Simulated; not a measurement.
Base system: HfO$_{2}$ in the CdI2 type structure (space group P-3m1, No. 164; a hypothetical phase, not in the database extracts checked; layered, stacked along the Cartesian z axis).

```yaml
crystal:
  lattice:
    - [3.20846, 0.00000, 0.00000]
    - [-1.60423, 2.77861, 0.00000]
    - [0.00000, 0.00000, 4.51490]
  atoms:
    - { symbol: Hf, position: [0.00000, 0.00000, 0.00000] }
    - { symbol: O, position: [0.33333, 0.66667, 0.21390] }
    - { symbol: O, position: [0.66667, 0.33333, 0.78610] }
```

All numbers come from PBEsol-D3(BJ), no spin-orbit coupling.

For the base:

The gap character is indirect, K–Γ (71 % along) → M.

Now apply this change: cell and atoms relaxed at a pressure of 1.8 GPa.

**Question.** Predict the new valence-band top at Γ.

**Answer.** The valence-band top at Γ (three highest levels, from the VBM) comes out as 0.00, -0.39, -0.39 eV.

**Question.** What does the calculation give for the gap character after the change?

**Answer.** The gap character changes from indirect, K–Γ (71 % along) → M to indirect, Γ → M.

Spin-orbit coupling, missing from the scalar runs, can matter with Hf. Load acts through the strain it causes; cell and atoms are relaxed under it. Stability against distortions was not tested.
